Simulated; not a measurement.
# Energy of hypothetical WC-type GaSb (space group No. 187) less that of zinc-blende GaSb, by level of theory

No measured value is used here.

```csv
level (code),value (meV/atom)
PBE,260
PBEsol,(withheld)
PBE-D3(BJ),198
r²SCAN,382
```

Question: Some entries are withheld; supply them.

Answer: 
- PBEsol, value (meV/atom): 212

Each level is taken at its own relaxed cell. The program's density-functional and Hartree–Fock values are scalar-relativistic unless marked +SOC, with PAW data made under PBE.
